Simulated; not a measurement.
CdS (I-4m2), the program with PBEsol with spin-orbit coupling, rigid bands: Condition of this run: biaxial stress xx = yy = 2 GPa (compression positive) (the target of the relaxation). band gap 0.93 eV, N_c = 1.10e18 cm⁻³ and N_v = 3.02e19 cm⁻³ at 300 K, conductivity masses along z (a = (0.00, 2.80, 3.07) Å; b = (2.80, 0.00, 3.07) Å; c = (2.80, 2.80, 0.00) Å) of 0.139 mₑ (electrons) and 0.783 mₑ (holes). Take k_BT = 0.02585 eV.

**Question.** What built-in voltage has an abrupt junction with N_A = 1e16 and N_D = 1e17 cm⁻³, all dopants ionised?

**Answer.** V_bi = E_g/e − (k_BT/e) ln(N_c N_v/(N_A N_D)) = 0.93 − 0.02585 × 10.41 = 0.66 V. It follows the computed gap one for one.

**Question.** What thermal injection velocity √(2k_BT/πm) limits a ballistic channel along the direction named?

**Answer.** 1.44e7 cm/s for electrons and 6.08e6 cm/s for holes, a ratio of √(m_h/m_e) = 2.37, for dilute carriers.

**Question.** A film of it is 5 nm thick, with its normal along the direction named. Estimate the confinement energies in an infinite well.

**Answer.** ħ²π²/(2m t²) = 0.376 eV·nm²/(m/mₑ × t²) gives 108 meV for electrons and 19.2 meV for holes, so the gap would widen to about 1.06 eV. Finite barriers and nonparabolic bands lower this, and with several valleys or bands the heaviest mass along the normal sets the lowest level, not this average.

Rigid, parabolic bands with the computed gap; masses take one relaxation time for all states.
